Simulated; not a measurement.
Surface energy of the AlV2C(0001) slab, the mean of its two faces: levels of theory

Subject: the surface energy of the AlV2C(0001) slab, the mean of its two faces. Reaction: 2 AlV2C (P6₃/mmc) → cell A.

A: a slab of AlV2C (P6₃/mmc) cut along (0001), 8 atoms, hexagonal cell of 2.91 Å (7.3 Å²), symmetry P3m1 within 0.02 Å, 10.9 Å thick under 16 Å of vacuum, in-plane vectors held at the crystal's; planes from bottom to top: (Al | V | C | V) × 2, its two faces unlike (dipole correction applied); all atoms within 0.5 Å of the crystal's sites, in a cell too small to show a reconstruction; the host is a cell whose start was taken from, or built on, an entry of a structure database, and that this text hasn't matched to a measured one; spin state with PBE: no moments.

The program with PAW potentials; structures come from PBE relaxations, nuclei static, no net charge. The program runs with its PAW set soft_1. Other levels take these structures. The lattices are those relaxed with PBE, so at other levels the solids can be strained, which adds to the spread. A dispersion term (D3(BJ), or D4 for r2SCAN) was computed beside these levels and is taken off wherever the name lacks it. Space groups of crystals are read within 0.01 Å.

```
Level       value (J/m²)
----------  ------------
PBE                 2.32
PBE+D3(BJ)          2.97
LDA                  [?]
PBEsol              2.50
RPBE                 [?]
```

Task: Some entries are withheld; supply them.

Result: 
- LDA, value (J/m²): 2.57
- RPBE, value (J/m²): 2.19

The levels shown span 0.78 J/m², from RPBE (2.19) to PBE+D3(BJ) (2.97).
